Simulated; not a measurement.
# InSb under a change: uniaxial strain ε_yy = +0.20 %

Base system: InSb in the rock salt structure (space group Fm-3m, No. 225; a = 6.0878 Å), a hypothetical phase at zero pressure: real InSb is a zinc blende semiconductor at ambient conditions. Axes: x, y, z lie along the cube axes.

Perturbation: the cell is stretched by 0.20 % along y with no lateral relaxation; the atoms relax in the strained cell.

All numbers come from r2SCAN, no SOC. Γ-centred 13×13×13 mesh, Fermi–Dirac width 0.05 eV.

The space group becomes I4/mmm (No. 139) (base: Fm-3m (No. 225)) and the shortest interatomic distance remains 3.044 Å. The energy is nearly the same and the pressure is nearly the same (-0.1 GPa against 0.0 GPa in the base). The band gap stays zero and the stress (xx, yy, zz, yz, xz, xy; compression positive) is (0.0, -0.2, 0.0, 0.0, 0.0, 0.0) GPa (rough).

Final structure:

```
InSb
1.0
    0.00000     3.04997     3.04388
    3.04388     0.00000     3.04388
    3.04388     3.04997     0.00000
Sb In
1 1
Direct
  0.00000   0.00000   0.00000
  0.50000   0.50000   0.50000
```

Cost of the whole job for the changed cell (relaxation, final SCF and bands): about 60 core-seconds (a rough figure).

Values marked rough: for a metal this mesh leaves anisotropic stresses uncertain by several tenths of a GPa. Relaxations keep the symmetry of their start, so a distortion to a lower symmetry or another phase is not found.
